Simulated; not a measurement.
Cost and result by functional for the adsorption energy of H on the 1x1 (101) surface of tetragonal ZrO2 (a metastable polymorph) (cut with top plane O), one in a 2x1 cell, started at the site 'top O', in the program (plane waves, PAW). Single points on the PBE structure, on one kind of machine; costs are rough ratios of the slab run's core time (references not counted) to the cheapest single point. r2SCAN's cost holds its higher cutoff (500 against 420 eV). Differences are taken against r2SCAN for comparison alone: no measured value is at hand, so the table doesn't rank accuracy. The points keep PBE's geometry, so the relaxation of a polaron and the settling of charge on one site are left out.

Host crystal: tetragonal ZrO2, with a band gap (PBE, scalar-relativistic without spin-orbit coupling).

Model: 37-atom slab, 7.6 Å thick at the start under the adsorbate (thin: gaps and levels are the slab's own), 3x3x1 mesh, Fermi-Dirac 0.01 eV, dipole correction, 16 atoms held, the rest relaxed; symmetry of the start imposed; spin-polarised, ending with about 1.0 μB a cell; orders that need a larger cell were not tried, no spin-orbit, no U, no dispersion correction. At the end it is bonded to O. In PBE it is, or lies within 0.03 eV of, the lowest of the starts that converged. These notes are the PBE run's. r2SCAN: The program's check for a lower electronic state was not made. Adsorption energies are against ½ H2(g). A negative adsorption energy means that the adsorbate is more stable on the surface than in its reference.

| functional | relative cost | adsorption energy (eV) | less r2SCAN (eV) |
|---|---|---|---|
| RPBE | 1 | 1.04 | -0.01 |
| r2SCAN | 1 | 1.05 | 0.00 |
| PBE (the relaxed run's value) | – | 0.94 | -0.11 |

The values span 0.11 eV, while the single points' costs differ by a factor of roughly 1. Differences are of unrounded values.

The program is an electronic-structure code.
